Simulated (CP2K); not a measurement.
Band structure of AlTlF4 (P4/mmm, 6 atoms in the cell).

```yaml
crystal:
  lattice:
    - [3.63601, 0.00000, 0.00000]
    - [0.00000, 3.63601, 0.00000]
    - [0.00000, 0.00000, 6.30565]
  atoms:
    - { symbol: Al, position: [0.00000, 0.00000, 0.00000] }
    - { symbol: Tl, position: [0.50000, 0.50000, 0.50000] }
    - { symbol: F, position: [0.00000, 0.00000, 0.71859] }
    - { symbol: F, position: [0.00000, 0.00000, 0.28141] }
    - { symbol: F, position: [0.50000, 0.00000, 0.00000] }
    - { symbol: F, position: [0.00000, 0.50000, 0.00000] }
```

Computed with LDA (Pade form), GPW, DZVP-MOLOPT-SR-GTH basis, GTH-PADE potentials (GTH_POTENTIALS) (CP2K).

Settings: CUTOFF = 550 Ry; REL_CUTOFF = 50 Ry; KPOINTS/SCHEME = MONKHORST-PACK 9 9 5; XC_FUNCTIONAL = PADE; Al/BASIS_SET = DZVP-MOLOPT-SR-GTH-q3; Al/POTENTIAL = GTH-PADE-q3; Tl/BASIS_SET = DZVP-MOLOPT-SR-GTH-q13; Tl/POTENTIAL = GTH-PADE-q13; F/BASIS_SET = DZVP-MOLOPT-SR-GTH-q7; F/POTENTIAL = GTH-PADE-q7; METHOD = GPW; EPS_DEFAULT = 1e-10; EXTRAPOLATION = USE_GUESS; NGRIDS = 5.

The starting cell comes from a database of computed structures (which also holds hypothetical and non-ambient phases and stackings), without a prior relaxation at this level. Spin-orbit coupling is off. Values carry the incompleteness of an atom-centred basis.

Predict the gap along the standard path and the places of the band edges.

The gap along the path is 4.04 eV, from R to X; the smallest direct gap on it is 4.17 eV. Another conduction valley lies within 0.1 eV, so the order of the valleys is not sure.

Levels in eV from the top of the valence band on the SCF mesh, bands 19 to 23:
```json
[
 {"point": "Γ", "19": "-1.94", "20": "-1.94", "21": "-1.86", "22": "-1.86", "23": "5.25"},
 {"point": "X", "19": "-1.96", "20": "-1.65", "21": "-1.32", "22": "-0.06", "23": "4.11"},
 {"point": "M", "19": "-1.42", "20": "-1.18", "21": "-1.18", "22": "-0.88", "23": "5.38"},
 {"point": "Z", "19": "-2.24", "20": "-1.57", "21": "-1.57", "22": "-1.04", "23": "4.20"},
 {"point": "R", "19": "-2.17", "20": "-2.00", "21": "-1.61", "22": "0.07", "23": "4.34"},
 {"point": "A", "19": "-1.56", "20": "-1.56", "21": "-1.42", "22": "-0.98", "23": "5.39"}
]
```

Higher empty bands are left out: an atom-centred basis made for the valence describes them poorly.
